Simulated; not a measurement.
# PbI2, point defects

Base system: a 12-atom supercell of PbI$_{2}$ in the CdI2 type structure (space group P-3m1, No. 164; a = 4.559 Å, c = 6.973 Å) at its relaxed geometry.

One neutral defect a cell, atoms relaxed at fixed cell.

Method: PBE-D3(BJ), no spin-orbit coupling.

```tsv
case	largest displacement of a host atom from its site in the perfect cell	pressure
perfect supercell	–	0.0 GPa
Sb on a I site, symmetric start	0.19 Å	-0.6 GPa
Re on a Pb site	0.27 Å	-0.6 GPa
Tl on a Pb site	0.02 Å	-0.2 GPa
```

Other magnetic orders, which the real material may have, were not ruled out. In so small a cell the defect repeats every few ångströms: this is an ordered compound, not a dilute defect. The mesh was chosen for an insulator and is coarse for the gapless case. Defects with a symmetric start kept the site's symmetry and may sit on a saddle; the others started slightly shaken.
